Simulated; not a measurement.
# BaZrO3, response to strain

The parent structure is BaZrO3 in the cubic perovskite structure (space group Pm-3m, No. 221).

```yaml
crystal:
  lattice:
    - [4.22721, 0.00000, 0.00000]
    - [0.00000, 4.22721, 0.00000]
    - [0.00000, 0.00000, 4.22721]
  atoms:
    - { symbol: Ba, position: [0.00000, 0.00000, 0.00000] }
    - { symbol: Zr, position: [0.50000, 0.50000, 0.50000] }
    - { symbol: O, position: [0.00000, 0.50000, 0.50000] }
    - { symbol: O, position: [0.50000, 0.50000, 0.00000] }
    - { symbol: O, position: [0.50000, 0.00000, 0.50000] }
```

Cartesian axes are those of the cell as printed.

Strains are applied to the cell and any free atomic positions relax; under biaxial strain the out-of-plane vector relaxes too; under stress the whole cell relaxes.

Levels (PAW): PBE (420 eV, no spin-orbit coupling); r2SCAN (500 eV, no spin-orbit coupling).

The base cell above is that of PBE; each level relaxes its own structures.

```csv
case,"shift of the gap caused by the change, PBE","shift of the gap caused by the change, r2SCAN"
"biaxial strain +0.44 %, plane normal [001], relaxed out of plane",-0.04 eV,-0.04 eV
"biaxial strain +3.17 %, plane normal [110], relaxed out of plane",-0.37 eV,-0.39 eV
isotropic strain −4.30 %,+0.29 eV,+0.32 eV
isotropic strain −0.80 %,+0.06 eV,+0.06 eV
isotropic strain +3.52 %,-0.26 eV,-0.29 eV
uniaxial strain ε_zz = −2.08 %,-0.02 eV,-0.02 eV
"uniaxial stress, 2 GPa compression along x",-0.02 eV,-0.02 eV
tensor shear ε_xz = +0.82 %,-0.07 eV,-0.07 eV
```

The two levels differ by at most about 0.03 eV. They put the cases in the same order.

The relaxations kept the symmetry of each strained cell, so octahedral tilts and polar shifts, which large strains can bring on and which would change the gap, could not appear.
